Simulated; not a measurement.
Consider ZrSe$_{2}$ in the CdI2 type structure (space group P-3m1, No. 164; a = 3.735 Å, c = 6.032 Å).

Now apply this change: the layers are restacked (two layers a cell, second shifted by (a₁+a₂)/3, start P-3m1; shifts [u, v] are in units of the layer's in-plane vectors (at 120° in hexagonal layers), while a₁, a₂ are such vectors taken at 60°) and relaxed.

Levels (PAW): PBE-D3(BJ) (420 eV, spin-orbit coupling left out); HSE06 (420 eV, without spin-orbit coupling).

The geometry is relaxed with PBE-D3(BJ).

```
Property               Value
-------------------  -------
PBE-D3(BJ) band gap  0.08 eV
```

**Question.** What does HSE06 give at this geometry for the band gap?

**Answer.** The band gap rises by 0.61 eV, from 0.08 eV to 0.69 eV.

Single-point levels were not relaxed again; they use the geometry named. The hybrid gap comes from the SCF mesh plus the semilocal run's edge points and a few special points and is an upper bound. Relaxations keep the symmetry of their start, so a distortion to a lower symmetry or another phase is not found. A zero or small gap at this level can be the functional's error rather than a property of the material.
